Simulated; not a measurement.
## Li, element substitutions

The reference is Li (space group R-3m, No. 166).

```cif
data_Li9
_chemical_formula_sum 'Li9'
_space_group_name_H-M_alt 'R-3m :H'
_space_group_IT_number 166
_space_group_name_Hall '-R 3 2"'
_cell_length_a 3.06153
_cell_length_b 3.06153
_cell_length_c 22.41096
_cell_angle_alpha 90.000
_cell_angle_beta 90.000
_cell_angle_gamma 120.000
loop_
_atom_site_label
_atom_site_type_symbol
_atom_site_symmetry_multiplicity
_atom_site_Wyckoff_symbol
_atom_site_fract_x
_atom_site_fract_y
_atom_site_fract_z
_atom_site_occupancy
Li1 Li 6 c 0.00000 0.00000 0.22224 1
Li2 Li 3 a 0.00000 0.00000 0.00000 1
```
(The calculation used a cell of 3 atoms; values per cell refer to that cell.)

Each row replaces one element on all its sites; cell and atoms are relaxed.

All numbers come from PBEsol (PAW, no spin-orbit coupling).

```
case        density  c/a ratio
-------  ----------  ---------
base     0.57 g/cm³      7.320
Li → Cs  2.02 g/cm³      7.266
Li → K   0.91 g/cm³      7.308
Li → Na  1.05 g/cm³      7.330
```

Whether these cells are dynamically stable was not tested. As relaxed here, Cs and Na are hypothetical phases, not in the database extracts checked. For K in this form, whether it has been made was not checked. The final runs are not spin-polarised. This is not the structure that Li has at room temperature and ambient pressure. This is not the structure that K has at room temperature and ambient pressure.
